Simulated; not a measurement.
**Response to strain in Pt**

Start from Pt in the fcc (Cu type) structure (space group Fm-3m, No. 225; a = 3.8954 Å; relaxed with 0.1 eV smearing).

Strains are applied to the cell and any free atomic positions relax.

Computed with LDA (PAW; 420 eV plane waves; scalar-relativistic without spin-orbit coupling).

Candidates:
(a) isotropic strain +2.50 %
(b) isotropic strain −0.50 %
(c) isotropic strain +1.00 %

Notes on the quantities. energy relative to the base: free energy F.

Task: Order them by energy relative to the base, lowest first.

Result: (b) isotropic strain −0.50 % (+3.2 meV/atom), (c) isotropic strain +1.00 % (+12 meV/atom), (a) isotropic strain +2.50 % (+71 meV/atom)

Whether these cells are dynamically stable was not tested. All final runs are without spin polarisation. Pt lies near a magnetic instability that expansion can trigger; it was not tested.
